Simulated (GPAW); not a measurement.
# A self-consistent single point of NaZnSb (P4/nmm, 6 atoms in the cell) with GPAW

Method of the run: PBEsol, GPAW PAW datasets PBEsol (made by gpaw-setup) (plane waves; GPAW).

The input file:

```python
from ase import Atoms
from ase.units import GPa
from gpaw import GPAW

atoms = Atoms(['Zn', 'Zn', 'Na', 'Na', 'Sb', 'Sb'],
              cell=[[4.484844, 0.000000, 0.000000],
                    [0.000000, 4.484844, 0.000000],
                    [0.000000, 0.000000, 7.565649]],
              scaled_positions=[[0.000000, 0.000000, 0.500000],
                                [0.500000, 0.500000, 0.500000],
                                [0.500000, 0.000000, 0.153000],
                                [0.000000, 0.500000, 0.847000],
                                [0.500000, 0.000000, 0.721000],
                                [0.000000, 0.500000, 0.279000]],
              pbc=True)

calc = GPAW(mode={'name': 'pw', 'ecut': 800},
            xc='PBEsol',
            kpts=(5, 5, 3),
            occupations={'name': 'methfessel-paxton', 'width': 0.1, 'order': 0},
            nbands=-14,
            convergence={'density': 1e-05},
            symmetry={'symmorphic': False, 'tolerance': 0.0005},
            maxiter=100)

atoms.calc = calc

energy = atoms.get_potential_energy()
print('Energy (eV):', round(energy, 6))
forces = atoms.get_forces()
print('Forces (eV/Ang):')
print(forces.round(5))
stress = atoms.get_stress()
print('Stress (GPa, Voigt):', (stress / GPa).round(4))
```

Output, abridged:

```
Input parameters:
  convergence: {density: 1e-05}
  kpts: [5 5 3]
  maxiter: 100
  mode: {ecut: 800,
         name: pw}
  nbands: -14
  occupations: {name: methfessel-paxton,
                order: 0,
                width: 0.1}
  symmetry: {symmorphic: False,
             tolerance: 0.0005}
  xc: PBEsol

species:
  Zn:
    name: Zinc
    Z: 30.0
    valence: 12
    core: 18
    charge: 0.0
    file: Zn.PBEsol.gz

    # Using partial waves for Zn as LCAO basis

  Na:
    name: Sodium
    Z: 11.0
    valence: 7
    core: 4
    charge: 0.0
    file: Na.PBEsol.gz

    # Using partial waves for Na as LCAO basis

  Sb:
    name: Antimony
    Z: 51.0
    valence: 15
    core: 36
    charge: 0.0
    file: Sb.PBEsol.gz

    # Using partial waves for Sb as LCAO basis

Reference energy: -458871.023185  # eV

Spin-paired calculation

Convergence criteria:
 Maximum [total energy] change in last 3 cyles: 0.0005 eV / valence electron
 Maximum integral of absolute [dens]ity change: 1e-05 electrons / valence electron
 Maximum integral of absolute [eigenst]ate change: 4e-08 eV^2 / valence electron
 Maximum number of scf [iter]ations: 100

Symmetries present (total): 16
Symmetries with fractional translations: 8
75 k-points: 5 x 5 x 3 Monkhorst-Pack grid
12 k-points in the irreducible part of the Brillouin zone
       k-points in crystal coordinates                weights
   0:     0.00000000    0.00000000    0.00000000          1/75
   1:     0.00000000    0.00000000    0.33333333          2/75
   2:     0.20000000    0.00000000    0.00000000          4/75
   [... 7 lines left out ...]
          ...
  11:     0.40000000    0.40000000    0.33333333          8/75

Wave functions: Plane wave expansion
  Cutoff energy: 800.000 eV
  Number of coefficients (min, max): 7802, 7867
  Pulay-stress correction: 0.000000 eV/Ang^3 (de/decut=0.000000)

Occupation numbers: Methfessel-Paxton:
  width: 0.1000  # eV
  order: 0

Eigensolver

Densities:
  Coarse grid: 30*30*50 grid
  Fine grid: 60*60*100 grid
  Total Charge: 0.000000

Density mixing:
  Method: separate
  Backend: pulay
  Linear mixing parameter: 0.05
  old densities: 5
  Damping of long wavelength oscillations: 50

Hamiltonian:
  XC and Coulomb potentials evaluated on a 60*60*100 grid
  External potential:
    NoExternalPotential

XC parameters: PBEsol with 2 nearest neighbor stencil

Number of atoms: 6
Number of atomic orbitals: 50
Number of bands in calculation: 48
Number of valence electrons: 68
Bands to converge: occupied

Density initialized from atomic densities
  48 bands from LCAO basis set

Atomic positions and initial magnetic moments

Positions:
   0 Zn     0.000000    0.000000    3.782824    ( 0.0000,  0.0000,  0.0000)
   1 Zn     2.242422    2.242422    3.782824    ( 0.0000,  0.0000,  0.0000)
   2 Na     2.242422    0.000000    1.157544    ( 0.0000,  0.0000,  0.0000)
   3 Na     0.000000    2.242422    6.408105    ( 0.0000,  0.0000,  0.0000)
   4 Sb     2.242422    0.000000    5.454833    ( 0.0000,  0.0000,  0.0000)
   5 Sb     0.000000    2.242422    2.110816    ( 0.0000,  0.0000,  0.0000)

Unit cell:
           periodic     x           y           z      points  spacing
  1. axis:    yes    4.484844    0.000000    0.000000    30     0.1495
  2. axis:    yes    0.000000    4.484844    0.000000    30     0.1495
  3. axis:    yes    0.000000    0.000000    7.565649    50     0.1513

  Lengths:   4.484844   4.484844   7.565649
  Angles:   90.000000  90.000000  90.000000

Effective grid spacing dv^(1/3) = 0.1501

     iter     time        total  log10-change:
                         energy   eigst   dens
iter:   1 --:--:--   -17.739443
iter:   2 --:--:--   -17.851095   -0.48  -1.41
iter:   3 --:--:--   -17.503959   -1.11  -1.46
iter:   4 --:--:--   -17.763214   -1.17  -1.64
iter:   5 --:--:--   -17.469223   -1.94  -1.81
iter:   6 --:--:--   -17.478032   -2.97  -2.14
iter:   7 --:--:--   -17.455719c  -2.80  -2.23
iter:   8 --:--:--   -17.461506c  -3.38  -2.83
iter:   9 --:--:--   -17.468060c  -3.79  -3.07
iter:  10 --:--:--   -17.453476c  -3.09  -2.92
iter:  11 --:--:--   -17.453712c  -3.83  -3.51
iter:  12 --:--:--   -17.453554c  -5.60  -3.58
iter:  13 --:--:--   -17.453924c  -4.01  -3.62
iter:  14 --:--:--   -17.453379c  -4.67  -3.61
iter:  15 --:--:--   -17.453380c  -5.54  -4.07
iter:  16 --:--:--   -17.453381c  -6.31  -4.12
iter:  17 --:--:--   -17.453374c  -6.41  -4.28
iter:  18 --:--:--   -17.453375c  -6.51  -4.62
iter:  19 --:--:--   -17.453375c  -7.91c -4.86
iter:  20 --:--:--   -17.453374c  -6.80  -4.89
iter:  21 --:--:--   -17.453373c  -7.96c -5.12c

Converged after 21 iterations.

Dipole moment: (-0.000000, -0.000000, 0.000000) |e|*Ang

Energy contributions relative to reference atoms: (reference = -458871.023185)

Kinetic:         -2.202548
Potential:       +3.837348
External:        +0.000000
XC:             -19.338099
Entropy (-ST):   -0.005015
Local:           +0.252434
SIC:             +0.000000
--------------------------
Free energy:    -17.455881
Extrapolated:   -17.453373

Showing only first 2 kpts
 Kpt  Band  Eigenvalues  Occupancy
  0    32      3.54338    2.00000
  0    33      3.99501    0.77444
  0    34      3.99501    0.77444
  0    35      4.59416    0.00000

  1    32      3.46398    2.00000
  1    33      3.80814    1.98154
  1    34      3.80814    1.98154
  1    35      5.24834    0.00000

Fermi level: 3.97475

No gap
No difference between direct/indirect transitions
Energy (eV): -17.453373

Forces in eV/Ang:
  0 Zn    0.00000    0.00000    0.00000
  1 Zn   -0.00000    0.00000    0.00000
  2 Na    0.00000    0.00000    0.07727
  3 Na    0.00000    0.00000   -0.07727
  4 Sb    0.00000    0.00000   -0.33566
  5 Sb    0.00000    0.00000    0.33566

Stress tensor:
     0.014068     0.000000    -0.000000
     0.000000     0.014068     0.000000
    -0.000000     0.000000     0.016033
Stress (GPa, Voigt): [ 2.2539  2.2539  2.5687  0.     -0.      0.    ]
```

The run converged in 21 iterations. GPAW prints stress with tension positive.

The starting cell comes from a database of published, mostly measured structures (it also holds non-ambient and calculated ones), without a prior relaxation at this level. Its lattice was rescaled by a random factor within 2.5 % of one. Spin-orbit coupling is off. The run gives no clean gap (levels at the Fermi energy touch, overlap or are partly filled at this smearing), which alone does not show that the compound is a metal.

Cost on one core of a shared machine: roughly 2 min.
